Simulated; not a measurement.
The program is run on Zn3N2 (Ia-3, 40 atoms in the cell), and the run fails. The aim is a self-consistent single point with DFT, PBE, plane waves, PAW files.

Cell that was meant: a = 8.2137 Å, b = 8.2137 Å, c = 8.2137 Å, α = 109.47°, β = 109.47°, γ = 109.47°.

Part of the input:

Input:
```yaml
  pseudopotentials:
    paw: { folder: ./paw }
    kind: paw
  hubbard:
    sites:
      - { species: Fe, l: d, u_eff: 4.0 }
    projectors: ortho-atomic
scf:
  occupations:
    method: fermi_dirac
```

The program printed (abridged):

```
Error: inconsistent input (hamiltonian.hubbard.sites[].species, crystal.atoms): hamiltonian.hubbard: Fe is not a species of this cell
```

Task: Read the log: what does the program object to, and what is the fix?

Result: The fault is a Hubbard U for an element that is not in the cell. The entry refers to no atom of the structure. To fix it, remove the entry. The program stopped before any SCF iteration.

An input that runs soundly differs in these lines (not the only fix; some lines may just follow from the change or write a value another way):
```diff
-  hubbard:
-    sites:
-      - { species: Fe, l: d, u_eff: 4.0 }
-    projectors: ortho-atomic
```

With that input, the run converged in 10 iterations: free energy E − TS (on the zero of these files) -85792.0023 eV; Fermi level (on the code's own zero) 11.55 eV; pressure 19.44 GPa; largest force (vector length) 0.901 eV/Å (DFT, PBE, plane waves, PAW files).

On the sound input: the starting cell was generated: these elements placed on a structure prototype, without a prior relaxation; it need not be a known phase or ordering of this composition. With a pressure of about 19 GPa the cell is away from its equilibrium volume at this level. The program's pressure includes its estimate of the finite-basis (Pulay) stress. The run gives no clean gap (levels at the Fermi energy touch, overlap or are partly filled at this smearing), which alone does not show that the compound is a metal.
